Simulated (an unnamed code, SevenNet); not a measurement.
# C11b MoSi2, lattice parameter c

Reference value: 7.845 Å (measured, temperature not stated, no zero-point or thermal correction; as tabulated in Pavlosiuk et al. (2022), arXiv:2202.05362).

| level (code) | value (Å) | difference (%) |
|---|---|---|
| SevenNet-0 | 7.853 | +0.10 |
| LDA (unnamed code) | 7.777 | -0.87 |
| BLYP (unnamed code) | 7.962 | +1.49 |
| PBE (unnamed code) | 7.873 | +0.36 |
| revPBE (unnamed code) | 7.896 | +0.65 |
| PBE-D4 (unnamed code) | 7.804 | -0.52 |
| PBEsol-D3(BJ) (unnamed code) | 7.755 | -1.15 |
| r²SCAN (unnamed code) | 7.818 | -0.34 |
| HSE06 (unnamed code) | 7.799 | -0.59 |
| PBE0 (unnamed code) | 7.796 | -0.62 |
| r²SCAN0 (unnamed code) | 7.768 | -0.98 |
| Hartree–Fock (unnamed code) | 7.818 | -0.34 |

The reference's temperature isn't stated, so close values are not ranked against it.

The measured value isn't corrected to a static lattice, so vibrations enter the comparison.  HSE06: exact exchange on metals is sensitive to the k mesh and can open a false gap. HSE06: the run warned that the count of filled bands differs between k points. PBE0, r²SCAN0: the run has no spin polarisation, so it can have missed a magnetic state. Cutoffs and k meshes differ between the levels. The unnamed code's density-functional and Hartree–Fock values are scalar-relativistic unless marked +SOC, with PAW data made under PBE.

Machine-learned potentials (SevenNet-0) are trained on DFT data: a solid inside that data is no test of them.

Differences are worked out from the printed values.

The unnamed code is a first-principles code.
